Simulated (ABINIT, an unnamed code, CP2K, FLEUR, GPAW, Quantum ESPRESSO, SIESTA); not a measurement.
# Code comparison for PbO₂ (P4_2/mnm, 6 atoms in the cell)

Self-consistent single point, at a second geometry (lattice scaled by 0.98). First geometry:

```xyz
6
Lattice="5.0629 0.0000 0.0000 0.0000 5.0629 0.0000 0.0000 0.0000 3.4554" Properties=species:S:1:pos:R:3 pbc="T T T"
Pb     0.0000     0.0000     0.0000
Pb     2.5314     2.5314     1.7277
O      1.5565     1.5565     0.0000
O      3.5064     3.5064     0.0000
O      0.9750     4.0879     1.7277
O      4.0879     0.9750     1.7277
```

Shared settings, as the unnamed code writes them: kpoints.mp_grid.grid = 5 5 7; scf.occupations.method = gaussian; scf.occupations.width = 0.0147 Ry. Potentials and cutoffs stand in the table.

```
code                                                                                                                                model  ΔF from the first geometry (meV/atom)  pressure (GPa)  largest force (eV/Å)           cutoff
----------------  -----------------------------------------------------------------------------------------------------------------------  -------------------------------------  --------------  --------------------  ---------------
GPAW                                                                                         PBE, GPAW PAW datasets PBE (gpaw-data 1.0.1)                                   15.8               –                 0.070           950 eV
FLEUR                                                                        PBE, all-electron FLAPW (FLEUR), scalar-relativistic valence                                      –               –                 0.077  Kmax 4.3 1/bohr
ABINIT                                                           PBE, norm-conserving pseudopotentials (PseudoDojo nc-sr-05 PBE standard)                                   21.2            8.39                 0.081            42 Ha
Quantum ESPRESSO                                                                           PBE, GBRV 1.5 ultrasoft (PBE) pseudopotentials                                   21.0            8.34                 0.085            40 Ry
SIESTA            GGA PBE, numerical atomic orbitals DZP, PseudoDojo PBE standard norm-conserving potentials (rewritten from UPF to PSML)                                   49.4           14.24                 0.067      grid 350 Ry
CP2K                                                              PBE, GPW, DZVP-MOLOPT-PBE-GTH basis, GTH-PBE potentials (POTENTIAL_UZH)                                   43.5           12.54                 0.089      grid 450 Ry
unnamed                                                                                                            PBE, default PAW files                                   23.2            8.29                 0.089          30.9 Ry
```

For the unnamed code (by 0.5 GPa) the energy change implies a higher mean pressure, against the two pressures, than for the other programs: a sign of finite-basis (Pulay) stress.

A dash marks a value that a program does not give, or that is left out as unsure.

No clean gap comes from GPAW, ABINIT, Quantum ESPRESSO, SIESTA and CP2K: levels at the Fermi energy touch, overlap or are partly filled at this smearing.

On the unnamed code's run: spin-orbit coupling is off.

The spread over the programs that give each value: ΔF from the first geometry within 33.6 meV/atom; pressure within 5.95 GPa; largest force within 0.022 eV/Å.

SIESTA and CP2K use small atom-centred bases, whose incompleteness enters pressures, forces and empty levels differently from a plane-wave cutoff. FLEUR treats all electrons, but the usual bases taken here (sphere radii, linearisation, local orbitals, empty states) were not tested for convergence, so the values are no reference for the others. The unnamed code's pressure is given at a fixed set of plane waves, as the other plane-wave codes print theirs; with its correction for the finite basis it is 8.86 GPa (the shift of 0.58 GPa shows how far the cutoff is from converged). The pressure of GPAW is left out: its cutoff lies under the one at which its stress was checked. In the pressure, SIESTA (by 5.90) and CP2K (by 4.19) lie more than 1 GPa from the median of the plane-wave programs. In the force vectors, CP2K (by 0.172) lies more than 0.08 eV/Å from the median of the plane-wave programs.

The starting cell comes from a database of computed structures (which also holds hypothetical and non-ambient phases and stackings), without a prior relaxation at this level. Its lattice was rescaled by a random factor within 2.5 % of one. For this run, on top of that: lattice scaled by 0.98.

Left out of this page: Elk (not drawn, or without a comparable value).

Keys are those of the unnamed code.
